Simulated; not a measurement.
Results of PBEsol (PAW) for rutile NiF₂.

Run with plane-wave cutoff 520 eV, 8×8×12 k mesh (along the axes of the cell as run), Fermi–Dirac smearing 0.01 eV, spin-polarised with parallel moments, scalar-relativistic PAW data made under PBE.

Results at a series of volumes:

```json
[
 {"V (Å³/atom)": "10.509", "E − E_lowest (meV/atom)": "7.27", "P (GPa)": "5.54"},
 {"V (Å³/atom)": "10.728", "E − E_lowest (meV/atom)": "1.74", "P (GPa)": "2.61"},
 {"V (Å³/atom)": "10.947", "E − E_lowest (meV/atom)": "0.00", "P (GPa)": "0.00"},
 {"V (Å³/atom)": "11.165", "E − E_lowest (meV/atom)": "1.61", "P (GPa)": "-2.30"},
 {"V (Å³/atom)": "11.384", "E − E_lowest (meV/atom)": "6.17", "P (GPa)": "-4.34"}
]
```

Task: Estimate the bulk modulus from the pressures at 10.728 and 11.165 Å³/atom, and compare it with a fit to all energies.

Result: B = −V dP/dV. Between V = 10.728 and 11.165 Å³/atom, dP/dV = (-2.30 − (2.61))/(11.165 − 10.728) = -11.2 GPa per Å³/atom; at the midpoint 10.947 Å³/atom this gives B ≈ 123 GPa. The third-order Birch–Murnaghan fit gives V0 = 10.947 Å³/atom, B0 = 122 GPa, B′ = 5.1, which lies within 1 % of that estimate.

Shape and atoms are relaxed at each volume.

Note: the magnetic order was assumed, not searched for or taken from measurement; without U or exact exchange, gaps and moments of open d shells tend to come out too small; the bulk modulus comes from volumes at which shape and atoms were relaxed.

Computed values are for the static lattice.

The program is a code for electronic structure.
